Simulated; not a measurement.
Unnamed-code run on ZrNi (Cm, 4 atoms in the cell): self-consistent single point.

Computed with PBEsol, default PAW files made with PBE (plane waves; the unnamed code).

```yaml
crystal:
  lattice:
    - [1.63941, -5.04623, 0.00000]
    - [1.63941, 5.04623, 0.00000]
    - [0.00000, 0.00000, 4.05742]
  atoms:
    - { symbol: Zr, position: [0.63783, 0.36217, 0.26232] }
    - { symbol: Zr, position: [0.36217, 0.63783, 0.75000] }
    - { symbol: Ni, position: [0.91683, 0.08317, 0.25000] }
    - { symbol: Ni, position: [0.08317, 0.91683, 0.75000] }
```

Reference input (self-consistent single point, DFT, PBEsol, plane waves, default PAW files made with PBE): basis.ecutwfc = 420 eV; kpoints.mp_grid.grid = 9 9 7; hamiltonian.xc = pbesol; hamiltonian.pseudopotentials = {kind: paw} (the program's default PAW files); scf.occupations.method = fermi_dirac; scf.occupations.width = 0.1 eV. This run's input differs from it in these lines:

Unnamed-code input:
```diff
@@ -13,3 +13,3 @@
 kpoints:
-  mp_grid: { grid: [9, 9, 7] }
+  mp_grid: { grid: [7, 7, 5] }
 hamiltonian:
@@ -18,3 +18,3 @@
 scf:
-  occupations: { method: fermi_dirac, width: 0.1 eV }
+  occupations: { method: fermi_dirac, width: 0.02 eV }
 output:
```

The program printed (abridged):

```
SCF iter   1: F=—  HF=-19869.102280 eV  |F-HF|=—  |Δ(HF+E_count)|=         —  Δρ=2.74e-2  dr2=3.31e-1  ethr=1.77e-3  ⟨swp⟩=5.5  Hψ=8394  notcnv=0
all-band conjugate gradients solve this SCF's bands
preconditioner: auto → Kerker (q_TF=auto, 2.678 Å⁻¹)
SCF iter   2: F=—  HF=-19869.073743 eV  |F-HF|=—  |Δ(HF+E_count)|=   2.85e-2  Δρ=7.25e-3  dr2=2.59e-2  ethr=5.52e-4  ⟨swp⟩=2.0  Hψ=3522  notcnv=0  defer=62
   [... lines left out ...]
SCF iter   4: F=—  HF=-19869.070793 eV  |F-HF|=—  |Δ(HF+E_count)|=   3.16e-4  Δρ=4.70e-4  dr2=1.58e-4  ethr=3.45e-6  ⟨swp⟩=2.0  Hψ=3669  notcnv=0  defer=62
SCF iter   5: F=—  HF=-19869.070776 eV  |F-HF|=—  |Δ(HF+E_count)|=   1.69e-5  Δρ=8.17e-5  dr2=5.95e-6  ethr=2.63e-7  ⟨swp⟩=1.7  Hψ=3259  notcnv=0  defer=62
SCF iter   6: F=—  HF=-19869.070776 eV  |F-HF|=—  |Δ(HF+E_count)|=   3.53e-7  Δρ=2.63e-5  dr2=3.50e-7  ethr=9.91e-9  ⟨swp⟩=2.0  Hψ=4154  notcnv=0  defer=62
SCF iter   7: F=-19869.070776 eV  HF=-19869.070776 eV  |F-HF|=2.78e-8  |Δ(HF+E_count)|=   5.56e-8  Δρ=7.95e-6  dr2=4.13e-8  ethr=1.67e-10  ⟨swp⟩=6.8  Hψ=10129  notcnv=0
SCF 1 converged in 7 iterations: F = -19869.070776 eV  dr2 = 4.13e-8
Free energy (F): -19869.070776 eV
Internal energy: -19869.068096 eV  (E = F + TS)
E sigma→0 (E₀):  -19869.069436 eV
Entropy (-TS):   -0.002679 eV (-0.670 meV/atom)
Fermi energy:    15.502041 eV
--- Forces (eV/Å), atoms counted from 1 ---
  atom   1  Zr     0.00000000     0.00920171    -0.30375109
  atom   2  Zr     0.00000000    -0.01431969     0.10080895
  atom   3  Ni     0.00000000    -0.07213159     0.04486642
  atom   4  Ni     0.00000000     0.07723835     0.15807512
--- Stress (GPa, compression-positive) ---
       -5.329825       0.000000       0.000000
        0.000000      -6.129984      -0.114047
        0.000000      -0.114047      -4.616048
  P = ⅓ Tr σ = -5.3586 GPa (-53.586 kbar)
  The stress holds the Pulay correction. Without it, at fixed plane waves, as pw.x and ABINIT print it: P = -5.3947 GPa
```

The run converged in 7 iterations. Against the reference run the free energy goes up by 11.1 meV/atom, the pressure goes from -5.22 to -5.36 GPa and the largest force moves little (0.305 to 0.304 eV/Å).

The starting cell comes from a database of computed structures (which also holds hypothetical and non-ambient phases and stackings), without a prior relaxation at this level. Its lattice was rescaled by up to half a per cent. One atom was moved a little off its site on purpose. Spin polarisation is off. With a pressure of about -5 GPa the cell is away from its equilibrium volume at this level. The unnamed code's pressure includes its estimate of the finite-basis (Pulay) stress.
